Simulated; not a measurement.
Starting structure for the (0001) surface of hcp Re, one row in 2 of the top plane missing (bottom of the slab: a bare face, its two planes held).

```xyz
11
Lattice="2.7757 0.0000 0.0000 -2.7757 4.8077 0.0000 0.0000 0.0000 27.5000" Properties=species:S:1:pos:R:3 pbc="T T T"
Re     1.3879     0.8013     8.1487
Re     0.0000     3.2051     8.1487
Re     0.0000     1.6026    10.3892
Re    -1.3879     4.0064    10.3892
Re     1.3879     0.8013    12.6297
Re     0.0000     3.2051    12.6297
Re     0.0000     1.6026    14.8703
Re    -1.3879     4.0064    14.8703
Re     1.3879     0.8013    17.1108
Re     0.0000     3.2051    17.1108
Re    -1.3879     4.0064    19.3513
```

Method: PBE (plane waves to 420 eV, PAW).

Set-up: 11 atoms, 11.2 Å thick at the start; mesh 15x8x1; 0.1 eV smearing; dipole correction on; 4 atoms held, the rest relaxed; no symmetry held; no spin, no spin-orbit, no U. Held atoms (counted from 1): 1, 2, 3, 4.

Which atoms move most when this structure relaxes, how far, and what energy is gained?

the energy falls by 0.90 eV. It is one candidate, not shown to be the stable structure of the face. Moves over a fifth of the largest (Å, atoms counted from 1):

| atom | Δx | Δy | Δz |
|---|---|---|---|
| Re11 | 0.00 | 0.20 | -0.35 |
| Re9 | 0.00 | 0.09 | 0.04 |

Path of the relaxation:

```
step  E − E_final (eV)  largest force component (eV/Å)
----  ----------------  ------------------------------
1                0.900                           3.482
2                0.189                           1.475
3                0.028                           0.672
4                0.021                           0.376
5                0.000                           0.060
6                0.000                           0.014
```
